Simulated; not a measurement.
Input and output of a self-consistent single point for CdF2 (Fm-3m, 3 atoms in the cell) (unnamed code).

Level of theory: PBE0, default PAW files made with PBE (plane waves; the unnamed code).

```
CELL_PARAMETERS angstrom
      0.00000     2.74319     2.74319
      2.74319     0.00000     2.74319
      2.74319     2.74319     0.00000
ATOMIC_POSITIONS crystal
  Cd 0.00000 0.00000 0.00000
  F  0.25000 0.25000 0.25000
  F  0.75000 0.75000 0.75000
```

Reference input (self-consistent single point, DFT, PBE0, plane waves, default PAW files made with PBE): basis.ecutwfc = 420 eV; kpoints.mp_grid.grid = 7 7 7; hamiltonian.xc = pbe0; hamiltonian.pseudopotentials = {kind: paw} (the program's default PAW files); scf.occupations.method = gaussian; scf.occupations.width = 0.01 eV. This run's input differs from it in these lines:

Unnamed-code input:
```diff
@@ -12,3 +12,3 @@
 kpoints:
-  mp_grid: { grid: [7, 7, 7] }
+  mp_grid: { grid: [8, 8, 8] }
 hamiltonian:
```

The program printed (abridged):

```
   [... inner SCF lines left out ...]
SCF 1 stopped early in 2 iterations: F = -9872.167544 eV  dr2 = 7.00e-6
Functional: x = 0.75 pbe(κ = 0.804, μ = 0.2195149727645171) + 0.25 exact, c = pbe(β = 0.06672455060314922)
Exchange kernel: α = 0.2500, full range, Wigner–Seitz truncation, v(0) = 26502.6877 eV·Å³, q-mesh 8×8×8, nearest image of the exchange supercell L = 31.04 Å, …
SCF 2 stopped early in 6 iterations: F = -9875.144547 eV  dr2 = 1.16e-6
hybrid outer 1: dexx = +2.067e-2 eV, tail = 4.73e-5 eV
Exchange kernel: α = 0.2500, full range, Wigner–Seitz truncation, v(0) = 26502.6877 eV·Å³, q-mesh 8×8×8, nearest image of the exchange supercell L = 31.04 Å, …
SCF 3 converged in 4 iterations: F = -9875.144921 eV  dr2 = 9.50e-9
hybrid outer 2: dexx = +6.786e-7 eV, tail = 5.63e-8 eV, Δε = 3.93e-3 eV (about 1.63e-4 eV left of the loop's levels)
hybrid SCF converged: 2 outer / 10 inner (+2 warm-up), last move |dexx| = 6.79e-7 eV, tail = 5.63e-8 eV
Stability not checked (fock_operator)
Free energy (F): -9875.144921 eV
Frozen-core exchange: fock
Internal energy: -9875.144921 eV  (E = F + TS)
E sigma→0 (E₀):  -9875.144921 eV
Fermi energy:    6.570663 eV
--- Forces (eV/Å), atoms counted from 1 ---
  atom   1  Cd    -0.00000000     0.00000000    -0.00000000
   [... zero for the other atoms too ...]
--- Stress (GPa, compression-positive) ---
       -3.828760       0.000000      -0.000000
       -0.000000      -3.828760       0.000000
        0.000000      -0.000000      -3.828760
  P = ⅓ Tr σ = -3.8288 GPa (-38.288 kbar)
  The stress holds the Pulay correction. Without it, at fixed plane waves, as pw.x and ABINIT print it: P = -4.2711 GPa
```

The run converged, with 12 iterations in all over 3 SCF loops. Against the reference run the free energy is nearly the same (within 1 meV/atom), the pressure stays at -3.83 GPa and the gap on the mesh goes from 5.802 to 5.739 eV.

The starting cell comes from a database of computed structures (which also holds hypothetical and non-ambient phases and stackings), without a prior relaxation at this level. Its lattice was rescaled by a random factor within 2.5 % of one. With a pressure of about -4 GPa the cell is away from its equilibrium volume at this level. The unnamed code's pressure includes its estimate of the finite-basis (Pulay) stress.

Cost on one core of a shared machine: roughly 90 s.
